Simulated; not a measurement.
```yaml
crystal:
  lattice:
    - [3.88943, 0.00000, 0.00000]
    - [-1.94472, 3.36835, 0.00000]
    - [0.00000, 0.00000, 25.50242]
  atoms:
    - { symbol: Al, position: [0.00000, 0.00000, 0.00002] }
    - { symbol: P, position: [0.00000, 0.00000, 0.09384] }
    - { symbol: Al, position: [0.66667, 0.33333, 0.12490] }
    - { symbol: P, position: [0.66667, 0.33333, 0.21844] }
    - { symbol: Al, position: [0.33333, 0.66667, 0.24982] }
    - { symbol: P, position: [0.33333, 0.66667, 0.34363] }
    - { symbol: Al, position: [0.66667, 0.33333, 0.37492] }
    - { symbol: P, position: [0.66667, 0.33333, 0.46870] }
    - { symbol: Al, position: [0.33333, 0.66667, 0.50001] }
    - { symbol: P, position: [0.33333, 0.66667, 0.59380] }
    - { symbol: Al, position: [0.66667, 0.33333, 0.62511] }
    - { symbol: P, position: [0.66667, 0.33333, 0.71889] }
    - { symbol: Al, position: [0.33333, 0.66667, 0.75020] }
    - { symbol: P, position: [0.33333, 0.66667, 0.84401] }
    - { symbol: Al, position: [0.66667, 0.33333, 0.87509] }
    - { symbol: P, position: [0.66667, 0.33333, 0.96863] }
```

Computed with PBE (plane waves to 420 eV, PAW). No spin–orbit coupling; PBE gaps are too small against experiment. Its k-point mesh 9×9×2, Fermi–Dirac width 0.01 eV.

Q: Which polytype is this, and how does it compare with the cubic form?

A: AlP 8H (hchhhhhc), stacking ACBCBCBC, hexagonality 75 %, space group P3m1 (a stacking that need not occur in nature); +2.7 meV/atom against 3C, layer spacing over a = 0.8196 (ideal 0.8165).
